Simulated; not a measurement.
Worked example: self-consistent single point of ScGa₃ (P4mm, 4 atoms in the cell) in the unnamed code.

Method: PBEsol, default PAW files made with PBE (plane waves; the unnamed code).

The change in words: lattice scaled by 0.98; kpoints.mp_grid.grid: 8 8 8 → 7 7 7. Reference geometry:
```
ScGa3
1.0
    4.06135     0.00000     0.00000
    0.00000     4.06135     0.00000
    0.00000     0.00000     4.06135
Sc Ga
1 3
Direct
  0.00000   0.00000   0.01231
  0.50000   0.50000   0.00000
  0.00000   0.50000   0.50000
  0.50000   0.00000   0.50000
```

Reference input (self-consistent single point, DFT, PBEsol, plane waves, default PAW files made with PBE): basis.ecutwfc = 420 eV; kpoints.mp_grid.grid = 8 8 8; hamiltonian.xc = pbesol; hamiltonian.pseudopotentials = {kind: paw} (the program's default PAW files); scf.occupations.method = gaussian; scf.occupations.width = 0.1 eV. This run's input differs from it in these lines:

Unnamed-code input:
```diff
@@ -2,5 +2,5 @@
   lattice:
-    - [4.061351, 0.000000, 0.000000]
-    - [0.000000, 4.061351, 0.000000]
-    - [0.000000, 0.000000, 4.061351]
+    - [3.980124, 0.000000, 0.000000]
+    - [0.000000, 3.980124, 0.000000]
+    - [0.000000, 0.000000, 3.980124]
   atoms:
@@ -13,3 +13,3 @@
 kpoints:
-  mp_grid: { grid: [8, 8, 8] }
+  mp_grid: { grid: [7, 7, 7] }
 hamiltonian:
```

Output (repeated stretches shortened):

```
SCF iter   1: F=—  HF=-13343.132163 eV  |F-HF|=—  |Δ(HF+E_count)|=         —  Δρ=3.39e-3  dr2=1.79e-2  ethr=1.77e-3  ⟨swp⟩=5.5  Hψ=4883  notcnv=0
all-band conjugate gradients solve this SCF's bands
preconditioner: auto → Resta (q_TF=auto, 2.625 Å⁻¹)
SCF iter   2: F=—  HF=-13343.127594 eV  |F-HF|=—  |Δ(HF+E_count)|=   4.57e-3  Δρ=1.82e-3  dr2=2.83e-3  ethr=3.57e-5  ⟨swp⟩=2.3  Hψ=2227  notcnv=0
   [... lines left out ...]
SCF iter   4: F=—  HF=-13343.126493 eV  |F-HF|=—  |Δ(HF+E_count)|=   2.58e-4  Δρ=1.80e-4  dr2=1.50e-5  ethr=1.76e-6  ⟨swp⟩=3.0  Hψ=2184  notcnv=0
SCF iter   5: F=—  HF=-13343.126472 eV  |F-HF|=—  |Δ(HF+E_count)|=   2.10e-5  Δρ=4.95e-5  dr2=1.79e-6  ethr=3.00e-8  ⟨swp⟩=2.8  Hψ=2105  notcnv=0
SCF iter   6: F=—  HF=-13343.126472 eV  |F-HF|=—  |Δ(HF+E_count)|=   5.39e-7  Δρ=1.75e-5  dr2=1.26e-7  ethr=3.58e-9  ⟨swp⟩=2.0  Hψ=2100  notcnv=0
SCF iter   7: F=-13343.126472 eV  HF=-13343.126472 eV  |F-HF|=2.22e-10  |Δ(HF+E_count)|=   2.31e-8  Δρ=2.09e-6  dr2=1.85e-9  ethr=2.00e-10  ⟨swp⟩=6.2  Hψ=3968  notcnv=0
SCF 1 converged in 7 iterations: F = -13343.126472 eV  dr2 = 1.85e-9
Free energy (F): -13343.126472 eV
Internal energy: -13343.113589 eV  (E = F + TS)
E sigma→0 (E₀):  -13343.120031 eV
Entropy (-TS):   -0.012883 eV (-3.221 meV/atom)
Fermi energy:    13.018089 eV
--- Forces (eV/Å), atoms counted from 1 ---
  atom   1  Sc     0.00000000     0.00000000    -0.46017811
  atom   2  Ga     0.00000000     0.00000000    -0.00979088
  atom   3  Ga     0.00000000     0.00000000     0.23498519
  atom   4  Ga     0.00000000     0.00000000     0.23498519
--- Stress (GPa, compression-positive) ---
        4.433062       0.000000      -0.000000
        0.000000       4.433062       0.000000
       -0.000000       0.000000       4.464795
  P = ⅓ Tr σ = 4.4436 GPa (44.436 kbar)
  The stress holds the Pulay correction. Without it, at fixed plane waves, as pw.x and ABINIT print it: P = 4.3959 GPa
```

The run converged in 7 iterations. Against the reference run the free energy goes up by 15.1 meV/atom, the pressure goes from -0.48 to 4.44 GPa and the largest force goes from 0.382 to 0.460 eV/Å.

The starting cell comes from a database of computed structures (which also holds hypothetical and non-ambient phases and stackings), without a prior relaxation at this level. Its lattice was rescaled by up to half a per cent. One atom was moved a little off its site on purpose. For this run, on top of that: lattice scaled by 0.98. With a pressure of about 4 GPa the cell is away from its equilibrium volume at this level. The unnamed code's pressure includes its estimate of the finite-basis (Pulay) stress.
